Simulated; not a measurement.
The reference is PdGe in the rock salt structure (space group Fm-3m, No. 225; a = 5.215 Å; a hypothetical phase, not in the database extracts checked).

Structures relaxed with the program, PBE, PAW, cutoff 420 eV, scalar-relativistic without spin-orbit coupling.

Base:

Simulated powder pattern, Cu Kα1, λ = 1.54056 Å (kinematic, ideal powder, no thermal factors, no anomalous dispersion; the 14 strongest lines at most, above 2 %, up to 2θ = 90°):

| 2θ (°) | I/Imax (%) | hkl |
|---|---|---|
| 29.65 | 7.1 | (111) |
| 34.37 | 100 | (200) |
| 49.39 | 69 | (220) |
| 58.67 | 2.4 | (311) |
| 61.56 | 23 | (222) |
| 72.44 | 11 | (400) |
| 82.69 | 30 | (420) |

Modification: a fraction x = 0.75 of the Ge sites is given to Sn, ordered in a cell of 8 atoms (starting symmetry I4/mmm) and fully relaxed.

Starting cell:

```
CELL_PARAMETERS angstrom
      0.00000    -5.46655     0.00000
      0.00000     0.00000    -5.46655
      5.46655     2.73327     2.73327
ATOMIC_POSITIONS crystal
  Sn 0.00000 0.00000 0.00000
  Sn 0.50000 0.50000 0.00000
  Sn 0.75000 0.25000 0.50000
  Ge 0.25000 0.75000 0.50000
  Pd 0.75000 0.75000 0.50000
  Pd 0.25000 0.25000 0.50000
  Pd 0.50000 0.00000 0.00000
  Pd 0.00000 0.50000 0.00000
```

After the change:

Simulated powder pattern, Cu Kα1, λ = 1.54056 Å (kinematic, ideal powder, no thermal factors, no anomalous dispersion; the 14 strongest lines at most, above 2 %, up to 2θ = 90°):

| 2θ (°) | d (Å) | I/Imax (%) | hkl |
|---|---|---|---|
| 29.29 | 3.047 | 7.1 | (103) |
| 32.51 | 2.752 | 46 | (004) |
| 32.73 | 2.733 | 100 | (200) |
| 44.49 | 2.035 | 4.4 | (213) |
| 46.80 | 1.939 | 65 | (204) |
| 46.97 | 1.933 | 35 | (220) |
| 58.28 | 1.582 | 33 | (224) |
| 68.08 | 1.376 | 3.9 | (008) |
| 68.61 | 1.367 | 11 | (400) |
| 77.61 | 1.229 | 11 | (208) |
| 77.99 | 1.224 | 14 | (404) |
| 78.12 | 1.222 | 15 | (420) |
| 86.81 | 1.121 | 8.1 | (228) |
| 87.18 | 1.117 | 21 | (424) |

The indices refer to each structure's own conventional cell; one index is shown for lines that coincide. The space group is now I4/mmm (No. 139).

Each cell is one ordered arrangement of few atoms, which overstates ordering effects compared with a random alloy. Whether these cells are dynamically stable was not tested. All final runs are without spin polarisation.
